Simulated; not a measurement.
Start of a relaxation of Al-slab on Ti-slab (a run towards one local minimum of the spacing) (facing atoms over hollows or bridges; layers strained to one cell):

```yaml
crystal:
  lattice:
    - [2.87922, 0.00000, 0.00000]
    - [-1.43961, 2.49348, 0.00000]
    - [0.00000, 0.00000, 34.11300]
  atoms:
    - { symbol: Ti, position: [0.33333, 0.66667, 0.26383] }
    - { symbol: Ti, position: [0.66667, 0.33333, 0.33125] }
    - { symbol: Ti, position: [0.33333, 0.66667, 0.39867] }
    - { symbol: Ti, position: [0.66667, 0.33333, 0.46610] }
    - { symbol: Al, position: [0.00000, 0.00000, 0.53206] }
    - { symbol: Al, position: [0.33333, 0.66667, 0.60009] }
    - { symbol: Al, position: [0.66667, 0.33333, 0.66813] }
    - { symbol: Al, position: [0.00000, 0.00000, 0.73617] }
```

Level of theory: PBE+D3(BJ) (plane waves to 420 eV, PAW). Scalar-relativistic, without spin–orbit coupling; the runs are not spin-polarised. Its k-point mesh 18×18×1, Fermi–Dirac width 0.05 eV. A dipole correction is on.

Held fixed: the whole cell; x and y of atoms 7, 8 are held; free forces relaxed under 0.012 eV/Å.

Question: What does it relax into, and how much energy is released?

Answer: The energy falls by 0.051 eV, and the end has space group P3m1, which the start had and the run cannot lower; the largest move of an atom within the cell is 0.210 Å (Al8).

```yaml
crystal:
  lattice:
    - [2.87922, 0.00000, 0.00000]
    - [-1.43961, 2.49348, 0.00000]
    - [0.00000, 0.00000, 34.11300]
  atoms:
    - { symbol: Ti, position: [0.33333, 0.66667, 0.26859] }
    - { symbol: Ti, position: [0.66667, 0.33333, 0.33246] }
    - { symbol: Ti, position: [0.33333, 0.66667, 0.40135] }
    - { symbol: Ti, position: [0.66667, 0.33333, 0.46793] }
    - { symbol: Al, position: [0.00000, 0.00000, 0.53351] }
    - { symbol: Al, position: [0.33333, 0.66667, 0.59883] }
    - { symbol: Al, position: [0.66667, 0.33333, 0.66364] }
    - { symbol: Al, position: [0.00000, 0.00000, 0.73001] }
```
